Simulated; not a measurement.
```xyz
40
Lattice="5.5739 0.0000 0.0000 0.0000 5.2437 0.0000 0.0000 0.0000 15.3473" Properties=species:S:1:pos:R:3 pbc="T T T"
Si    -0.0259     0.0225    -0.0168
C     -0.0595     1.9378     0.0391
Si     3.7419     2.6444    -0.0168
C      3.7754     4.5596     0.0391
Si     2.7975    -0.0119     1.5075
C      2.7546     1.9532     1.4719
Si     0.9184     2.6099     1.5075
C      0.9614     4.5750     1.4719
Si     0.0012    -0.0056     3.0244
C     -0.0185     1.9601     3.0442
Si     3.7147     2.6163     3.0244
C      3.7345     4.5820     3.0442
Si     2.7889    -0.0075     4.5672
C      2.7673     1.9582     4.5594
Si     0.9270     2.6144     4.5672
C      0.9486     4.5800     4.5594
Si    -0.0008    -0.0052     6.0960
C     -0.0178     1.9596     6.0960
Si     3.7167     2.6166     6.0960
C      3.7338     4.5815     6.0960
Si     2.7889    -0.0075     7.6248
C      2.7673     1.9582     7.6326
Si     0.9270     2.6144     7.6248
C      0.9486     4.5800     7.6326
Si     0.0012    -0.0056     9.1676
C     -0.0185     1.9601     9.1478
Si     3.7147     2.6163     9.1676
C      3.7345     4.5820     9.1478
Si     2.7975    -0.0119    10.6845
C      2.7546     1.9532    10.7201
Si     0.9184     2.6099    10.6845
C      0.9614     4.5750    10.7201
Si    -0.0259     0.0225    12.2088
C     -0.0595     1.9378    12.1529
Si     3.7419     2.6444    12.2088
C      3.7754     4.5596    12.1529
Ga     2.8205     0.0275    13.7696
N      2.9136     2.1211    13.7696
Ga     0.8954     2.6494    13.7696
N      0.8024     4.7430    13.7696
```

Calculation: PBE (plane waves to 420 eV, PAW). Scalar-relativistic, without spin–orbit coupling; PBE gaps are too small against experiment. Its k-point mesh 4×5×2, Fermi–Dirac width 0.01 eV.

Question: This cell holds two materials in layers. Name them, and give its gap.

Answer: A (11-20) superlattice of 9 layers of SiC and 1 of GaN (both in the wurtzite type), in-plane lattice that of GaN; the cell holds Si18C18Ga2N2 (SiC held in this type, which need not be the stable form).
- strain of bulk SiC held on this lattice, in plane and along the normal: +4.08 and +3.34 %, then -0.90 %
- PBE gap of the superlattice over the mesh and listed points off it: 2.35 eV
